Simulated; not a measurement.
Consider PbTiO$_{3}$ (space group P4mm, No. 99; a = 3.860 Å, c = 4.260 Å). Axes: x, y, z lie along a, b, c of the conventional cell.

Structures relaxed with PBEsol, scalar-relativistic without spin-orbit coupling.

Base:

Simulated powder pattern, Co Kα, λ = 1.79026 Å (kinematic, ideal powder, no thermal factors, no anomalous dispersion; the 10 strongest lines at most, above 2 %, up to 2θ = 90°):

```tsv
2θ (°)	I/Imax (%)	hkl
24.26	25	(001)
26.81	35	(100)
36.47	100	(101)
38.28	43	(110)
45.84	36	(111)
55.26	24	(200)
57.37	15	(102)
64.42	22	(112)
68.03	35	(211)
77.49	14	(202)
```

After one change:

Simulated powder pattern, Co Kα, λ = 1.79026 Å (kinematic, ideal powder, no thermal factors, no anomalous dispersion; the 10 strongest lines at most, above 2 %, up to 2θ = 90°):

```json
[
 {"2θ (°)": "22.39", "I/Imax (%)": "29"},
 {"2θ (°)": "27.26", "I/Imax (%)": "31"},
 {"2θ (°)": "35.56", "I/Imax (%)": "100"},
 {"2θ (°)": "38.94", "I/Imax (%)": "37"},
 {"2θ (°)": "45.38", "I/Imax (%)": "31"},
 {"2θ (°)": "54.02", "I/Imax (%)": "18"},
 {"2θ (°)": "56.25", "I/Imax (%)": "21"},
 {"2θ (°)": "61.55", "I/Imax (%)": "23"},
 {"2θ (°)": "68.34", "I/Imax (%)": "32"},
 {"2θ (°)": "77.84", "I/Imax (%)": "12"}
]
```

What was done to the base?
A. uniaxial stress, 2 GPa compression along z
B. uniaxial stress, 1 GPa tension along z
C. biaxial strain −1.42 %, plane normal [001], relaxed out of plane

B, uniaxial stress, 1 GPa tension along z. Its volume per atom is 13.30 Å³ against 12.70 Å³, and its space group is P4mm (No. 99).

Stability under load was not tested beyond the relaxation. All final runs are without spin polarisation.
